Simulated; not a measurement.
A structure of fcc Al (1 1 1) on wurtzite GaN (0 0 1), 1 Mg added to 3 surface sites at each interface (film strained to the substrate, faces as cut) off equilibrium:

```yaml
crystal:
  lattice:
    - [5.57449, -0.00001, -0.02804]
    - [-2.78716, 4.82773, 0.02973]
    - [0.78628, -1.79649, 28.41417]
  atoms:
    - { symbol: Ga, position: [0.99679, 0.26344, 0.02354] }
    - { symbol: Ga, position: [0.41435, 0.10016, 0.02365] }
    - { symbol: Ga, position: [0.56993, 0.68028, 0.02470] }
    - { symbol: Ga, position: [0.33264, 0.38442, 0.11794] }
    - { symbol: Ga, position: [0.66666, 0.05149, 0.11797] }
    - { symbol: Ga, position: [0.99886, 0.71569, 0.11221] }
    - { symbol: N, position: [0.99778, 0.36810, 0.09341] }
    - { symbol: N, position: [0.33923, 0.05045, 0.09330] }
    - { symbol: N, position: [0.65677, 0.70960, 0.09401] }
    - { symbol: N, position: [0.33757, 0.40908, 0.18687] }
    - { symbol: N, position: [0.67085, 0.07622, 0.18689] }
    - { symbol: N, position: [0.00446, 0.74177, 0.18374] }
    - { symbol: Ga, position: [0.00568, 0.42052, 0.20851] }
    - { symbol: Ga, position: [0.33557, 0.08024, 0.20856] }
    - { symbol: Ga, position: [0.67578, 0.75031, 0.20844] }
    - { symbol: Ga, position: [0.34436, 0.45004, 0.30052] }
    - { symbol: Ga, position: [0.67776, 0.11646, 0.30056] }
    - { symbol: Ga, position: [0.01106, 0.78358, 0.30128] }
    - { symbol: N, position: [0.00965, 0.44332, 0.27806] }
    - { symbol: N, position: [0.34186, 0.10748, 0.27808] }
    - { symbol: N, position: [0.67766, 0.77532, 0.27798] }
    - { symbol: N, position: [0.34757, 0.47455, 0.37007] }
    - { symbol: N, position: [0.68094, 0.14068, 0.37017] }
    - { symbol: N, position: [0.01450, 0.80832, 0.37066] }
    - { symbol: Ga, position: [0.01546, 0.48177, 0.39293] }
    - { symbol: Ga, position: [0.34999, 0.15041, 0.39300] }
    - { symbol: Ga, position: [0.68134, 0.81509, 0.39312] }
    - { symbol: Ga, position: [0.35147, 0.51375, 0.48605] }
    - { symbol: Ga, position: [0.68609, 0.18091, 0.48548] }
    - { symbol: Ga, position: [0.02017, 0.84680, 0.48489] }
    - { symbol: N, position: [0.01767, 0.50530, 0.46233] }
    - { symbol: N, position: [0.35296, 0.17472, 0.46250] }
    - { symbol: N, position: [0.68360, 0.83786, 0.46270] }
    - { symbol: N, position: [0.33111, 0.53333, 0.55653] }
    - { symbol: N, position: [0.68907, 0.18648, 0.55550] }
    - { symbol: N, position: [0.03997, 0.88732, 0.55480] }
    - { symbol: Al, position: [0.12672, 0.99222, 0.65925] }
    - { symbol: Al, position: [0.62711, 0.99194, 0.66109] }
    - { symbol: Al, position: [0.01867, 0.20409, 0.57140] }
    - { symbol: Al, position: [0.35639, 0.87661, 0.57273] }
    - { symbol: Al, position: [0.37287, 0.50388, 0.70799] }
    - { symbol: Al, position: [0.87600, 0.51313, 0.70885] }
    - { symbol: Al, position: [0.38141, 0.02819, 0.74519] }
    - { symbol: Al, position: [0.87718, 0.01791, 0.74588] }
    - { symbol: Al, position: [0.63938, 0.05111, 0.83099] }
    - { symbol: Al, position: [0.15762, 0.09079, 0.83188] }
    - { symbol: Al, position: [0.63114, 0.54631, 0.79778] }
    - { symbol: Al, position: [0.13931, 0.54841, 0.79534] }
    - { symbol: Al, position: [0.91830, 0.59162, 0.87849] }
    - { symbol: Al, position: [0.42829, 0.60853, 0.89475] }
    - { symbol: Al, position: [0.92666, 0.12367, 0.92133] }
    - { symbol: Al, position: [0.42512, 0.11962, 0.91952] }
    - { symbol: Mg, position: [0.68686, 0.54480, 0.57945] }
    - { symbol: Mg, position: [0.97869, 0.66040, 0.97325] }
```

These are PBE (plane waves to 420 eV, PAW) values and carry that method's errors. No spin–orbit coupling; the runs are not spin-polarised. Its k-point mesh 6×6×1, Fermi–Dirac width 0.05 eV.

Q: What forces act on the atoms (eV/Å, in the order given), and what is the pressure?

A: 
| atom | Fx | Fy | Fz |
|---|---|---|---|
| Ga1 | -0.010 | 0.045 | 0.009 |
| Ga2 | -0.026 | -0.039 | -0.085 |
| Ga3 | 0.051 | 0.026 | -0.112 |
| Ga4 | 0.009 | -0.005 | 0.059 |
| Ga5 | -0.031 | 0.004 | 0.049 |
| Ga6 | 0.004 | 0.016 | 0.121 |
| N7 | 0.009 | -0.031 | -0.008 |
| N8 | -0.003 | -0.009 | 0.066 |
| N9 | 0.007 | -0.014 | 0.077 |
| N10 | -0.016 | -0.003 | 0.016 |
| N11 | 0.007 | 0.004 | 0.015 |
| N12 | 0.002 | -0.009 | -0.019 |
| Ga13 | 0.014 | -0.032 | -0.016 |
| Ga14 | 0.013 | 0.033 | -0.020 |
| Ga15 | -0.042 | 0.004 | -0.028 |
| Ga16 | 0.002 | 0.000 | -0.026 |
| Ga17 | -0.008 | -0.005 | -0.024 |
| Ga18 | -0.009 | 0.007 | -0.046 |
| N19 | -0.001 | -0.005 | 0.021 |
| N20 | -0.002 | -0.007 | 0.025 |
| N21 | 0.002 | -0.004 | 0.027 |
| N22 | 0.000 | -0.009 | 0.021 |
| N23 | 0.001 | -0.008 | 0.024 |
| N24 | 0.002 | -0.008 | 0.018 |
| Ga25 | -0.004 | 0.001 | -0.035 |
| Ga26 | -0.004 | 0.000 | -0.029 |
| Ga27 | -0.004 | -0.005 | -0.030 |
| Ga28 | 0.003 | -0.017 | 0.020 |
| Ga29 | 0.006 | 0.005 | 0.020 |
| Ga30 | -0.013 | -0.003 | 0.034 |
| N31 | 0.004 | -0.010 | 0.023 |
| N32 | -0.001 | -0.008 | 0.021 |
| N33 | 0.003 | -0.009 | 0.019 |
| N34 | 0.028 | 0.132 | -0.006 |
| N35 | -0.099 | -0.046 | -0.032 |
| N36 | 0.091 | -0.105 | -0.023 |
| Al37 | 0.019 | 0.026 | -0.027 |
| Al38 | 0.002 | 0.034 | -0.038 |
| Al39 | -0.001 | -0.013 | 0.103 |
| Al40 | -0.009 | -0.022 | -0.011 |
| Al41 | -0.002 | 0.040 | 0.004 |
| Al42 | 0.013 | 0.015 | -0.028 |
| Al43 | 0.010 | 0.006 | -0.003 |
| Al44 | 0.023 | 0.045 | -0.016 |
| Al45 | 0.004 | -0.009 | -0.007 |
| Al46 | -0.002 | -0.050 | -0.046 |
| Al47 | 0.031 | 0.041 | -0.031 |
| Al48 | 0.014 | 0.014 | 0.015 |
| Al49 | -0.055 | 0.022 | 0.011 |
| Al50 | -0.024 | 0.011 | -0.031 |
| Al51 | -0.001 | -0.030 | -0.044 |
| Al52 | 0.003 | 0.007 | -0.021 |
| Mg53 | 0.002 | 0.002 | 0.020 |
| Mg54 | -0.014 | -0.028 | 0.004 |

Pressure: -0.47 GPa.
